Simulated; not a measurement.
Starting geometry of a relaxation of a model of amorphous gallium oxide (Ga24O36), as a machine-learned potential (CHGNet) left it. It is a model cell: composition and starting density were chosen by hand, and all elements were melted together.

```
CELL_PARAMETERS angstrom
      9.33061     0.00000     0.00000
      0.00000     9.33061     0.00000
      0.00000     0.00000     9.33061
ATOMIC_POSITIONS crystal
  Ga 0.65546 0.84935 0.29848
  Ga 0.88828 0.60773 0.33564
  Ga 0.48366 0.50711 0.26044
  Ga 0.04627 0.64276 0.99786
  Ga 0.17225 0.34649 0.79191
  Ga 0.21101 0.15330 0.30716
  Ga 0.12990 0.01955 0.98941
  Ga 0.73894 0.37736 0.63054
  Ga 0.03225 0.35970 0.12943
  Ga 0.29303 0.94105 0.55706
  Ga 0.54652 0.68316 0.53087
  Ga 0.42077 0.12657 0.84718
  Ga 0.63359 0.02635 0.62292
  Ga 0.29699 0.79835 0.19589
  Ga 0.72126 0.60608 0.84180
  Ga 0.80745 0.87695 0.89947
  Ga 0.87545 0.08736 0.19075
  Ga 0.68095 0.32309 0.01677
  Ga 0.98119 0.07612 0.68089
  Ga 0.01521 0.35929 0.49092
  Ga 0.02429 0.87944 0.40934
  Ga 0.49540 0.07151 0.14124
  Ga 0.41037 0.28254 0.55485
  Ga 0.24163 0.58552 0.46386
  O  0.95626 0.55233 0.15376
  O  0.11661 0.34840 0.32300
  O  0.44469 0.99750 0.69435
  O  0.58162 0.15494 0.96762
  O  0.10469 0.14956 0.82180
  O  0.64442 0.77019 0.91304
  O  0.92547 0.97734 0.02057
  O  0.41635 0.45596 0.45903
  O  0.30794 0.61180 0.26266
  O  0.16497 0.79838 0.04136
  O  0.15026 0.44700 0.61536
  O  0.80014 0.99685 0.73341
  O  0.64764 0.56773 0.65456
  O  0.62184 0.87309 0.50056
  O  0.91265 0.69685 0.86022
  O  0.90993 0.25173 0.62114
  O  0.60755 0.22731 0.58245
  O  0.56055 0.45498 0.09330
  O  0.74919 0.40827 0.84413
  O  0.85618 0.80229 0.30868
  O  0.08959 0.92654 0.60432
  O  0.22210 0.92419 0.33989
  O  0.97647 0.07258 0.36465
  O  0.36721 0.29962 0.76156
  O  0.84609 0.27435 0.11826
  O  0.11834 0.44913 0.95591
  O  0.61686 0.64244 0.34318
  O  0.27317 0.14607 0.50881
  O  0.33166 0.02745 0.98974
  O  0.84101 0.45434 0.45539
  O  0.48101 0.87013 0.18642
  O  0.68642 0.03610 0.22775
  O  0.06078 0.67255 0.43434
  O  0.10922 0.16428 0.12684
  O  0.40108 0.20240 0.25221
  O  0.35204 0.73637 0.55701
```

Method: PBE, scalar-relativistic without spin-orbit coupling (plane waves to 420 eV, PAW). Sampling: the zone centre alone; Fermi-Dirac width 0.02 eV; no spin polarisation. The cell may change its volume and shape.

Cut-offs for bonds: Ga-Ga 2.68 Å, Ga-O 2.30 Å, O-O 1.58 Å. Two cations that share two anions don't count as bonded, nor two that share one unless they lie closer than Ga-Ga 2.61 Å.

Q: What does the relaxation do?

A: The energy falls by 15 meV/atom in 15 steps, and the largest force component goes from 0.31 to 0.023 eV/Å. The calculation finished and met its thresholds. The volume changes by -2.8 %, to 789.3 Å³ (the energy change holds a step of up to some meV/atom where a fresh plane-wave basis is taken at the new cell). Stress components of up to 0.1 GPa stay. Mean coordination at one set of cut-offs (metal atoms count anions alone where O, N, F or Cl are present): Ga 4.38 to 4.46, O 2.92 to 2.97.

Q: Which 6 atoms move most, and how (Å, apart from the cell's own change and a common shift)?

A: 
```
atom     dx     dy     dz
----  -----  -----  -----
O35    0.13  -0.60   0.01
O59    0.21   0.41  -0.14
Ga20  -0.05  -0.46  -0.10
Ga23  -0.24   0.18   0.36
Ga24  -0.05  -0.17  -0.43
O52    0.38  -0.13  -0.21
```
